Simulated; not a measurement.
## A computed series for ZnO: response to strain

Consider ZnO in the wurtzite structure (space group P6_3mc, No. 186).

```
CELL_PARAMETERS angstrom
      3.27948     0.00000     0.00000
     -1.63974     2.84011     0.00000
      0.00000     0.00000     5.29371
ATOMIC_POSITIONS crystal
  Zn 0.33333 0.66667 0.00146
  Zn 0.66667 0.33333 0.50146
  O  0.33333 0.66667 0.38054
  O  0.66667 0.33333 0.88054
```

Cartesian axes are those of the cell as printed.

Strains are applied to the cell and any free atomic positions relax.

The values are results of PBE, no spin-orbit coupling, not measurements.

Notes on the quantities. energy relative to the base: free energy F.

| uniaxial strain ε_xx (%) | energy relative to the base (meV/atom) |
|---|---|
| -3 | 6.7 |
| -2.4 | ? |
| -1.8 | 2.4 |
| -1.2 | 1.0 |
| -0.6 | 0.3 |
| 0 | 0.0 |

Problem. Fit ΔE = Aε² + Bε³ (ε in %) to the rows shown and predict the withheld row.

Solution. Least squares on the printed values gives A = 0.717 and B = -0.0093 meV/atom (largest residual 0.0 meV/atom); this predicts 4.3 meV/atom, and the run gives 4.2 meV/atom, in agreement.

Whether these cells are dynamically stable was not tested.
